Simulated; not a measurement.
Surface: wurtzite AlN(10-10), 3x2 cell, 3 double layers, lowest double layer fixed; cell 9.3 x 10.0 Å; about 6 Å thick over its heavy atoms, 24 atoms held. The numbers are results of PBE-D3(BJ) (plane waves to 420 eV, PAW), not measurements. k mesh 1 x 1 x 1. The slab states were run without spin polarisation. Slab thickness, cell and mesh are as stated and are not converged limits. Energies are static: no zero-point or thermal part. Relaxed states are local minima reached from one prepared geometry each.

Two relaxed structures of one slab. First:

```csv
atom,x (Å),y (Å),z (Å)
N(0),0.004,1.874,7.233
Al(2),1.566,2.443,6.437
N(3),1.555,4.339,6.361
Al(13),0.004,5.062,7.062
Al(14),1.551,7.412,6.454
Al(16),1.553,4.958,4.513
N(24),3.112,1.859,7.220
Al(25),3.113,0.103,6.986
Al(26),4.669,2.440,6.452
N(27),4.668,4.337,6.360
N(36),3.112,6.840,7.218
Al(37),3.111,5.084,6.981
Al(38),4.668,7.417,6.450
Al(40),4.668,4.956,4.501
Al(50),-1.557,2.443,6.436
N(51),-1.547,4.339,6.359
H(a0),0.002,3.532,8.584
H(a1),0.001,4.235,8.948
```

Second:

| atom | x (Å) | y (Å) | z (Å) |
|---|---|---|---|
| N(0) | 0.014 | 1.850 | 7.234 |
| Al(2) | 1.516 | 2.480 | 6.417 |
| N(3) | 1.588 | 4.354 | 6.378 |
| Al(13) | 0.022 | 5.080 | 6.999 |
| Al(14) | 1.562 | 7.393 | 6.424 |
| Al(16) | 1.581 | 4.958 | 4.544 |
| N(24) | 3.114 | 1.775 | 7.253 |
| Al(25) | 3.114 | -0.066 | 6.994 |
| Al(26) | 4.712 | 2.480 | 6.418 |
| N(27) | 4.640 | 4.354 | 6.378 |
| N(36) | 3.114 | 6.905 | 7.203 |
| Al(37) | 3.114 | 5.071 | 7.357 |
| Al(38) | 4.666 | 7.393 | 6.424 |
| Al(40) | 4.648 | 4.958 | 4.544 |
| Al(50) | -1.550 | 2.444 | 6.471 |
| N(51) | -1.550 | 4.336 | 6.382 |
| H(a0) | 3.114 | 4.350 | 8.812 |
| H(a1) | 3.113 | 2.154 | 8.210 |

Which bonds form, break or change markedly between them, and what is the energy change?


```csv
pair,first (Å),second (Å),change
N(24)-H(a1),4.28,1.03,forms
Al(37)-H(a0),3.83,1.62,forms
H(a0)-H(a1),0.79,2.28,breaks
```
The H2 molecule's weaker side-on contact with Al(13) in the first structure is also lost.
Energy change -0.99 eV.
